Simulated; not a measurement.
**Short convergence ladders for a (111) slab of BaF2 (cut from a parent of space group no. 225; 9 atoms in the cell)**

```yaml
crystal:
  lattice:
    - [4.37091, 0.00000, 0.00000]
    - [2.18546, 3.78532, 0.00000]
    - [0.00000, 0.00000, 22.92211]
  atoms:
    - { symbol: Ba, position: [0.00000, 0.00000, 0.34431] }
    - { symbol: Ba, position: [0.33333, 0.33333, 0.50000] }
    - { symbol: Ba, position: [0.66667, 0.66667, 0.65570] }
    - { symbol: F, position: [0.66667, 0.66667, 0.30538] }
    - { symbol: F, position: [0.33333, 0.33333, 0.38323] }
    - { symbol: F, position: [0.00000, 0.00000, 0.46108] }
    - { symbol: F, position: [0.66667, 0.66667, 0.53892] }
    - { symbol: F, position: [0.33333, 0.33333, 0.61677] }
    - { symbol: F, position: [0.00000, 0.00000, 0.69462] }
```

Base method: PBE (plane waves, PAW).

Base settings: basis.ecutwfc = 30.9 Ry; kpoints.mp_grid.grid = 6 6 1; hamiltonian.xc = pbe; hamiltonian.pseudopotentials = {kind: paw} (the program's default PAW files); scf.occupations.method = fermi_dirac; scf.occupations.width = 0.0007 Ry.

The count of work is k-points × plane waves × bands × iterations; it is no time. 

**The vacuum**

The mesh stays at the base's, so the ladder's end is converged at best in this setting alone.

Only quantities that move along the ladder and can be compared are tabulated.

| vacuum between outermost atoms (Å) | free energy less the last step's (meV/atom) | largest difference of a force vector from the last step's (eV/Å) | gap on the mesh (eV) | count of work / last |
|---|---|---|---|---|
| 3.0 | -16.19 | 0.123 | 6.204 | 0.31 |
| 4.0 | -3.38 | 0.027 | 5.982 | 0.38 |
| 5.0 | -0.70 | 0.005 | 5.955 | 0.41 |
| 6.0 | -0.12 | 0.001 | 6.022 | 0.44 |
| 7.0 | -0.02 | 0.000 | 6.107 | 0.53 |
| 8.0 | 0.00 | 0.000 | 6.176 | 0.50 |
| 10.0 | -0.01 | 0.000 | 6.252 | 0.56 |
| 12.0 | -0.02 | 0.000 | 6.279 | 0.62 |
| 14.0 | 0.00 | 0.000 | 6.288 | 0.67 |
| 17.0 | -0.02 | 0.000 | 6.292 | 0.67 |
| 20.0 | 0.00 | 0.000 | 6.293 | 0.74 |
| 25.0 | -0.03 | 0.000 | 6.293 | 0.87 |
| 30.0 | 0.00 | 0.000 | 6.293 | 1.0 |

Smallest vacuum between outermost atoms (Å) that holds the forces within 0.01 eV/Å of the last step, with all finer ones: 5.0, at 0.41 of the last step's count of work; the step before is off by 0.027 eV/Å.

Smallest vacuum between outermost atoms (Å) that holds the gap on the mesh within 0.02 eV of the last step, with all finer ones: 12.0; the step before is off by 0.041 eV.

Smallest vacuum between outermost atoms (Å) that holds the free energy within 2 meV/atom of the last step, with all finer ones: 5.0, at 0.41 of the last step's count of work; the step before is off by 3.4 meV/atom.

**The plane-wave cutoff**

The mesh stays at the base's, so the ladder's end is converged at best in this setting alone.

Only quantities that move along the ladder and can be compared are tabulated.

| basis.ecutwfc | free energy less the last step's (meV/atom) | largest difference of a force vector from the last step's (eV/Å) | gap on the mesh (eV) | count of work / last |
|---|---|---|---|---|
| 15.4 Ry | 5771.83 | 0.152 | 6.266 | 0.12 |
| 18.4 Ry | 1955.73 | 0.040 | 6.286 | 0.16 |
| 21.7 Ry | 508.59 | 0.004 | 6.298 | 0.16 |
| 26.1 Ry | 65.12 | 0.003 | 6.288 | 0.21 |
| 30.9 Ry | 3.97 | 0.000 | 6.288 | 0.32 |
| 37.1 Ry | 1.10 | 0.000 | 6.288 | 0.41 |
| 46.3 Ry | 0.47 | 0.000 | 6.288 | 0.57 |
| 61.7 Ry | 0.00 | 0.000 | 6.288 | 1.0 |

Coarsest basis.ecutwfc that holds the forces within 0.02 eV/Å of the last step, with all finer ones: 21.7 Ry, at 0.16 of the last step's count of work; the step before is off by 0.040 eV/Å.

Coarsest basis.ecutwfc that holds the free energy within 5 meV/atom of the last step, with all finer ones: 30.9 Ry, at 0.32 of the last step's count of work; the step before is off by 65 meV/atom.

Coarsest basis.ecutwfc that holds the gap on the mesh within 0.02 eV of the last step, with all finer ones: 18.4 Ry, at 0.16 of the last step's count of work; the step before is off by 0.022 eV.

**The depth of the relaxed slab**

On a (111) slab of BaF2 (cut from a parent of space group no. 225; 3 atoms in the cell), and deeper slabs.

In this ladder: relax = atoms; relax.f_tol = 0.02 eV/Å.

Surface energy = (E_slab − N e_bulk)/2A, with e_bulk from the bulk crystal on its finest mesh (195 k-points); errors per atom of slab and bulk, whose meshes differ, grow with N.

The mesh stays at the base's, so the ladder's end is converged at best in this setting alone.

Only quantities that move along the ladder and can be compared are tabulated.

| atoms | surface energy (J/m²) | gap on the mesh (eV) | relaxation steps |
|---|---|---|---|
| 3 | 0.288 | 5.807 | 3 |
| 6 | 0.253 | 6.168 | 5 |
| 12 | 0.249 | 6.268 | 4 |
| 15 | 0.246 | 6.282 | 4 |

Smallest size that holds the surface energy within 0.02 J/m² of the last step, with all finer ones: 6; the step before is off by 0.042 J/m².

Smallest size that holds the gap on the mesh within 0.1 eV of the last step, with all finer ones: 12; the step before is off by 0.11 eV.

On the base run: the starting cell has typed, rounded lattice constants, without a prior relaxation at this level. The slab is cut from that crystal, and its faces are unrelaxed. Its lattice was rescaled by up to half a per cent. Spin polarisation is off, though cut faces can carry moments; a gap of a slab can lie between surface states.

Keys are those of the program.
